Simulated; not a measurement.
Zn: transverse stress against strain

Zn (hcp, P6_3/mmc, 14.136 Å³/atom at rest, c along z) under a strain ε along c (axis z), the other axes held. PBEsol in a plane-wave DFT program (PAW, default set), 420 eV, 25×25×13 Γ-centred mesh, Fermi-Dirac smearing 0.10 eV; ions are relaxed within the symmetry of each cell. Stress is positive for a compressed cell.

Here s stands for strain and y for stress xx.

```
strain (%)  stress xx (GPa)
----------  ---------------
-3.00                     ?
-1.50                  0.86
-1.00                  0.56
-0.50                  0.27
0.00                   0.00
0.50                  -0.27
1.00                  -0.53
1.50                  -0.80
```

Taking a straight line for y over the 7 complete rows: Means: s 0, y 0.013. About the means, the sum of products is -3.8500 and the sum of squares of s is 7.0000; the slope is their ratio. Least squares gives y = 0.013 - 0.5500·s. Residuals (row less fit): 0.022, -0.003, -0.018, -0.013, -0.008, 0.007, 0.012; standard error 0.016 (degrees of freedom: 5). The slope gives the elastic constant C13 = 55 ± 0.6 GPa.

Q: What does the fit predict for y at s = -3.00, and how far is the calculated value from it?

A: y = 0.013 - 0.5500 × (-3.0) = 1.663 GPa. The calculation gives 1.94 GPa, 0.277 GPa above the prediction (10.1 % of the range of y in the table). The row lies outside the fitted rows, so this is an extrapolation. From the scatter of the fitted rows alone, a prediction at this place has a standard error of 0.025 GPa, so the miss is 11.1 times that.

One order more, fitted to all 13 runs of the series, follows each within 0.05, so most of the miss is smooth curvature that a straight line leaves out, not scatter; the rows near zero alone don't fix its size. In a metal these values are sensitive to mesh and smearing; energies are taken to zero smearing, stresses follow the free energy. Rows are the converged runs of the series near zero and its far end; series whose fitted rows scatter by over a few per cent of the range, as at a crossing or softening among them, aren't shown in this form. Most that stay on the fit to the last digits aren't either.
